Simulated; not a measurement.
**Unnamed-code run on MoS₂ (P1, 3 atoms in the cell): self-consistent single point**

Level of theory: PBEsol, PAW files made with PBE (plane waves; the unnamed code).

The input file:

Unnamed-code input:
```yaml
crystal:
  lattice:
    - [1.59215000, 0.91922800, 6.48210000]
    - [-1.59215000, 0.91922800, 6.48210000]
    - [0.00000000, -1.83845600, 6.48210000]
  atoms:
    - { symbol: Mo, position: [1.00865400, 1.00465400, 0.98631900] }
    - { symbol: S, position: [0.43385200, 0.39637900, 0.41107100] }
    - { symbol: S, position: [0.22351400, 0.26498700, 0.26863100] }
kpoints:
  mp_grid:
    grid: [10, 10, 10]
hamiltonian:
  xc: pbesol
  pseudopotentials:
    paw: { folder: ./paw }
    kind: paw
scf:
  occupations:
    method: fixed
output:
  forces: true
  eigenvalues: true
  stress: true
```

The program printed (abridged):

```
WARN basis.ecutwfc = 420 eV, the default
basis.fft_grid_basis auto: the FFT boxes are laid along the combinations [[1, 0, -1], [0, 1, -1], [0, 0, 1]] of the cell's own vectors, 3.184, 3.184 and 6.738 …
Pseudopotentials: kind: paw
Pseudopotential: Mo, paw, valence charge 14
Pseudopotential: S, paw, valence charge 6
Crystal: 3 atoms, lattice volume = 56.921 Å³
Basis set: ecut = 420 eV, 1155 PW (Γ), FFT grids on a1−a3, a2−a3, a3, exchange–correlation on 48×48×96 points (8 copies of the dense FFT grid, shifted against one another)
Bands: 17, of which v1, the nominal top of the filled ones, is band 13 counted from 1 (12 counted from 0)
Symmetry: 1 space group operations
Space group: P1 (ITA 1), of the structure as read, at distance tolerance 3.8e-5 Å
k-points: 504 of 1000 (time reversal used)
PAW frozen core: Mo, regenerated for the run's functional, and the local potential with it
PAW frozen core: S, regenerated for the run's functional, and the local potential with it
Initial density: superposition of atomic densities (chi_scale 0.1, normalization cell, long waves kept (reshape's long-wave potential 0.09 eV rms))
Initial wavefunctions: pseudopotential atomic-orbital guess
Eigensolver: davidson
Functional: x = pbesol(κ = 0.804, μ = 0.12345679012345678), c = pbesol(β = 0.046)
SCF iter   1: F=—  HF=-6670.925999 eV  |F-HF|=—  |Δ(HF+E_count)|=         —  Δρ=5.93e-2  dr2=2.51e0  ethr=3.10e-3  ⟨swp⟩=5.3  Hψ=42781  notcnv=0  defer=885
all-band conjugate gradients solve this SCF's bands
preconditioner: auto → none
SCF iter   2: F=—  HF=-6670.272445 eV  |F-HF|=—  |Δ(HF+E_count)|=   6.54e-1  Δρ=3.42e-2  dr2=1.09e0  ethr=3.10e-3  ⟨swp⟩=3.0  Hψ=21847  notcnv=0  defer=969
SCF iter   3: F=—  HF=-6670.320496 eV  |F-HF|=—  |Δ(HF+E_count)|=   4.81e-2  Δρ=3.08e-2  dr2=1.53e0  ethr=3.10e-3  ⟨swp⟩=3.4  Hψ=18492  notcnv=0  defer=834
SCF iter   4: F=—  HF=-6670.122576 eV  |F-HF|=—  |Δ(HF+E_count)|=   1.98e-1  Δρ=1.26e-2  dr2=1.49e-1  ethr=3.10e-3  ⟨swp⟩=2.0  Hψ=13513  notcnv=0  defer=949
SCF iter   5: F=—  HF=-6670.101393 eV  |F-HF|=—  |Δ(HF+E_count)|=   2.12e-2  Δρ=2.03e-3  dr2=2.40e-3  ethr=5.71e-4  ⟨swp⟩=2.1  Hψ=10378  notcnv=0  defer=1006
SCF iter   6: F=—  HF=-6670.101416 eV  |F-HF|=—  |Δ(HF+E_count)|=   2.34e-5  Δρ=7.36e-4  dr2=1.17e-3  ethr=9.23e-6  ⟨swp⟩=3.4  Hψ=15994  notcnv=0  defer=1008
SCF iter   7: F=—  HF=-6670.101212 eV  |F-HF|=—  |Δ(HF+E_count)|=   2.04e-4  Δρ=2.19e-4  dr2=1.40e-5  ethr=4.50e-6  ⟨swp⟩=2.1  Hψ=10747  notcnv=0  defer=1008
SCF iter   8: F=—  HF=-6670.101217 eV  |F-HF|=—  |Δ(HF+E_count)|=   5.01e-6  Δρ=7.33e-5  dr2=1.80e-6  ethr=5.37e-8  ⟨swp⟩=3.2  Hψ=17137  notcnv=0  defer=791
SCF iter   9: F=—  HF=-6670.101217 eV  |F-HF|=—  |Δ(HF+E_count)|=   8.76e-8  Δρ=1.63e-5  dr2=1.36e-7  ethr=6.91e-9  ⟨swp⟩=2.0  Hψ=12199  notcnv=0  defer=793
SCF iter  10: F=-6670.101217 eV  HF=-6670.101217 eV  |F-HF|=3.47e-10  |Δ(HF+E_count)|=   1.83e-8  Δρ=4.89e-6  dr2=6.88e-9  ethr=3.85e-10  ⟨swp⟩=8.5  Hψ=48876  notcnv=0
SCF 1 converged in 10 iterations: F = -6670.101217 eV  dr2 = 6.88e-9
SCF converged after 10 iterations
Free energy (F): -6670.101217 eV
Harris-Foulkes:  -6670.101217 eV  (|F-HF|=3.47e-10)
Internal energy: -6670.101217 eV  (E = F + TS)
E sigma→0 (E₀):  -6670.101217 eV
Fermi energy:    9.704896 eV
--- Per-component energies (eV) ---
  E_band       = -181.887538
  E_kinetic    = 632.098326
  E_local      = -2178.117623  (includes V_loc(G=0)·N_el)
  E_nonlocal   = 219.006047
  E_hartree    = 854.377064
  E_xc         = -350.937105
  E_vxc        = -384.004811  (∫ρ·V_xc dr)
  E_paw        = -4338.460867  (= ΣΔE_a)
  E_vpaw       = -179.621603  (= ΣTr[D̂ρ^β])
  E_aug_tail   = 0.000043  (compensation charges beyond the density's cutoff)
  E_ewald      = -1508.400300
  E_core_change = 0.333199  (= ΣΔE_core)
  E_smearing   = -0.000000  (= −TS)
  E_closure    = -0.000000  (closes the sum)
  Σ components = -6670.101217   (vs F -6670.101217, Δ=0.00e0)
--- Forces (eV/Å), atoms counted from 1 ---
  atom   1  Mo    -0.12558171    -1.03217106    -0.00108180
  atom   2  S     -0.43760751     0.27737237    -0.36800561
  atom   3  S      0.56319028     0.75479897     0.36909982
  max |Σ_I F_I| component: 1.24e-5 eV/Å
--- Stress (GPa, compression-positive) ---
       -5.351908      -0.111630      -4.324428
       -0.111630      -3.686637      -2.071046
       -4.324428      -2.071046      -3.645595
  P = ⅓ Tr σ = -4.2280 GPa (-42.280 kbar)
  The stress holds the Pulay correction. Without it, at fixed plane waves, as pw.x and ABINIT print it: P = -4.2550 GPa
--- Band table (eV; the first three rows and the last of 504) ---
  k-point 0: bands = ["-51.5776", "-25.7492", "-25.5352", "-25.5209", "-4.9362", "-3.4467", "3.2245", "6.5522", "6.6776", "7.4623", "7.9391", "8.3570", "8.7823", "11.5801", "12.0618", "12.1891", "12.4186"]
  k-point 1: bands = ["-51.5740", "-25.7419", "-25.5720", "-25.5294", "-4.7845", "-3.3968", "3.4035", "6.3480", "6.6795", "6.9800", "7.6786", "8.5271", "8.8334", "11.6161", "11.8487", "11.9947", "12.2998"]
  k-point 2: bands = ["-51.5646", "-25.7231", "-25.6674", "-25.5512", "-4.3619", "-3.2590", "3.8272", "5.6576", "6.1144", "7.0935", "7.1970", "8.3687", "8.6077", "11.0994", "11.6933", "12.2730", "12.5020"]
  k-point 503: bands = ["-51.5776", "-25.7492", "-25.5352", "-25.5209", "-4.7907", "-3.6926", "3.9093", "6.4207", "6.6585", "6.7613", "7.4984", "7.9725", "9.7049", "11.6216", "12.0562", "12.1482", "12.3805"]
```

The run converged in 10 iterations.

The starting cell comes from a database of computed structures (which also holds hypothetical and non-ambient phases and stackings), without a prior relaxation at this level. Its atoms were displaced at random from the sites of space group no. 160. With a pressure of about -4 GPa the cell is away from its equilibrium volume at this level. Forces in this geometry exceed 1 eV/Å. The unnamed code's pressure includes its estimate of the finite-basis (Pulay) stress.

Cost on one core of a shared machine: roughly 40 s.
